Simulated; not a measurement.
Start of a relaxation of a (6,6) SiC nanotube:

```yaml
crystal:
  lattice:
    - [21.50000, 0.00000, 0.00000]
    - [0.00000, 21.50000, 0.00000]
    - [0.00000, 0.00000, 3.09500]
  atoms:
    - { symbol: Si, position: [0.73448, 0.54135, 0.50000] }
    - { symbol: C, position: [0.72374, 0.58143, 0.00000] }
    - { symbol: Si, position: [0.68239, 0.65305, 0.00000] }
    - { symbol: C, position: [0.65305, 0.68239, 0.50000] }
    - { symbol: Si, position: [0.58143, 0.72374, 0.50000] }
    - { symbol: C, position: [0.54135, 0.73448, 0.00000] }
    - { symbol: Si, position: [0.45865, 0.73448, 0.00000] }
    - { symbol: C, position: [0.41857, 0.72374, 0.50000] }
    - { symbol: Si, position: [0.34695, 0.68239, 0.50000] }
    - { symbol: C, position: [0.31761, 0.65305, 0.00000] }
    - { symbol: Si, position: [0.27626, 0.58143, 0.00000] }
    - { symbol: C, position: [0.26552, 0.54135, 0.50000] }
    - { symbol: Si, position: [0.26552, 0.45865, 0.50000] }
    - { symbol: C, position: [0.27626, 0.41857, 0.00000] }
    - { symbol: Si, position: [0.31761, 0.34695, 0.00000] }
    - { symbol: C, position: [0.34695, 0.31761, 0.50000] }
    - { symbol: Si, position: [0.41857, 0.27626, 0.50000] }
    - { symbol: C, position: [0.45865, 0.26552, 0.00000] }
    - { symbol: Si, position: [0.54135, 0.26552, 0.00000] }
    - { symbol: C, position: [0.58143, 0.27626, 0.50000] }
    - { symbol: Si, position: [0.65305, 0.31761, 0.50000] }
    - { symbol: C, position: [0.68239, 0.34695, 0.00000] }
    - { symbol: Si, position: [0.72374, 0.41857, 0.00000] }
    - { symbol: C, position: [0.73448, 0.45865, 0.50000] }
```

The numbers are results of PBE (plane waves to 420 eV, PAW), not measurements. Mesh 1×1×10. No spin polarisation. Periodic along z alone, with about 11 Å of vacuum beside it. A hypothetical model, rolled from the flat sheet. Fermi–Dirac width 0.02 eV. Atoms and the period are free.

What does it relax into, and how much energy is released?

The free energy falls by 0.234 eV a period.

```yaml
crystal:
  lattice:
    - [21.50000, 0.00000, 0.00000]
    - [0.00000, 21.50000, 0.00000]
    - [0.00000, 0.00000, 3.09724]
  atoms:
    - { symbol: Si, position: [0.73353, 0.54111, 0.50000] }
    - { symbol: C, position: [0.72639, 0.58230, 0.00000] }
    - { symbol: Si, position: [0.68169, 0.65237, 0.00000] }
    - { symbol: C, position: [0.65491, 0.68447, 0.50000] }
    - { symbol: Si, position: [0.58116, 0.72280, 0.50000] }
    - { symbol: C, position: [0.54192, 0.73721, 0.00000] }
    - { symbol: Si, position: [0.45889, 0.73353, 0.00000] }
    - { symbol: C, position: [0.41770, 0.72639, 0.50000] }
    - { symbol: Si, position: [0.34763, 0.68169, 0.50000] }
    - { symbol: C, position: [0.31553, 0.65491, 0.00000] }
    - { symbol: Si, position: [0.27720, 0.58116, 0.00000] }
    - { symbol: C, position: [0.26279, 0.54192, 0.50000] }
    - { symbol: Si, position: [0.26647, 0.45889, 0.50000] }
    - { symbol: C, position: [0.27361, 0.41770, 0.00000] }
    - { symbol: Si, position: [0.31831, 0.34763, 0.00000] }
    - { symbol: C, position: [0.34509, 0.31553, 0.50000] }
    - { symbol: Si, position: [0.41884, 0.27720, 0.50000] }
    - { symbol: C, position: [0.45808, 0.26279, 0.00000] }
    - { symbol: Si, position: [0.54111, 0.26647, 0.00000] }
    - { symbol: C, position: [0.58230, 0.27361, 0.50000] }
    - { symbol: Si, position: [0.65237, 0.31831, 0.50000] }
    - { symbol: C, position: [0.68447, 0.34509, 0.00000] }
    - { symbol: Si, position: [0.72280, 0.41884, 0.00000] }
    - { symbol: C, position: [0.73721, 0.45808, 0.50000] }
```
